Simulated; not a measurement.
Terminations of the (111) surface of fcc Ni, ferromagnetic, measured from the surface 'clean 1x1'. Atoms come from or go to: Al: fcc Al, Cr: bcc Cr, antiferromagnetic, Fe: bcc Fe, ferromagnetic, Ge: germanium, In: tetragonal indium, Ir: fcc Ir, Mn: fcc-type Mn, layered antiferromagnet, Ni: fcc Ni, ferromagnetic, Os: hcp Os, Pb: fcc Pb, Ru: hcp Ru. ΔE is the energy of forming the row's surface from that one (negative: more stable at these reservoirs); the vacuum level's shift is aligned on the shared bottom. No zero-point or thermal terms. These are constructed structures in small cells; real faces may alloy, dewet or reconstruct in larger ones, and not all known structures of the face are among them. Slabs of about 10 Å with all that they carry, Fermi-Dirac smearing of 0.1 eV. Bottom of the slabs: a bare face, its two planes held. Relaxed from the named starts with such symmetry as they have, on meshes of like density; energies extrapolated to zero smearing; no spin-orbit coupling, no U. Spin-polarised runs, if any, are marked in brackets, and their order is one that fits the cell; the others ran without spin. The Cr layer was started with a moment parallel to nickel's and lost it; antiferromagnetic order within the Cr or Mn layer doesn't fit the 1x1 cell and could lie lower. Where a second, spin-polarised start was run, the lower counts. A dash marks a value that is undefined for that row (no clear gap, or no work function of a gapped slab) or was not read reliably on its mesh.

Level of theory: PBE (plane waves to 420 eV, PAW).

```csv
surface,atoms added per 1x1,ΔE per 1x1 (eV),shift of the vacuum level (eV),work function (eV)
"a layer of In in place of the second plane [spin, 2.4 μB a cell]","+1 In, -1 Ni",2.69,0.26,5.32
"a layer of Mn in place of the second plane [spin, 4.5 μB a cell]","+1 Mn, -1 Ni",0.07,-0.18,4.87
"p(2x2), one Ni site of the top plane empty [spin, 15.3 μB a cell]",-0.25 Ni,…,-0.39,4.67
"a layer of Ir in place of the third plane [spin, 3.3 μB a cell]","+1 Ir, -1 Ni",0.64,-0.02,5.04
"a pseudomorphic layer of Ge in the other hollow [spin, 3.4 μB a cell]",+1 Ge,…,-1.07,3.99
"a pseudomorphic layer of Cr in the other hollow [spin, 3.2 μB a cell]",+1 Cr,0.61,0.39,5.45
"a layer of Ru in place of the second plane [spin, 2.1 μB a cell]","-1 Ni, +1 Ru",0.66,0.02,5.08
"a pseudomorphic layer of Fe in the host's stacking [spin, 6.5 μB a cell]",+1 Fe,0.18,-0.04,5.02
"a layer of Al in place of the second plane [spin, 2.2 μB a cell]","+1 Al, -1 Ni",-0.45,-0.17,4.89
"p(2x2) layer of Pb, one a cell, on the site that continues the host's stacking [spin, 14.6 μB a cell]",+0.25 Pb,…,-1.19,3.88
"top plane shifted to the other hollow [spin, 3.9 μB a cell]",none,0.03,0.02,5.08
"a pseudomorphic layer of Os in the host's stacking [spin, 3.4 μB a cell]",+1 Os,…,0.32,5.38
```

Problem. Some entries are withheld; supply them.

Solution. 
- p(2x2), one Ni site of the top plane empty [spin, 15.3 μB a cell], ΔE per 1x1 (eV): 0.27
- a pseudomorphic layer of Ge in the other hollow [spin, 3.4 μB a cell], ΔE per 1x1 (eV): 0.20
- p(2x2) layer of Pb, one a cell, on the site that continues the host's stacking [spin, 14.6 μB a cell], ΔE per 1x1 (eV): -0.24
- a pseudomorphic layer of Os in the host's stacking [spin, 3.4 μB a cell], ΔE per 1x1 (eV): 0.92
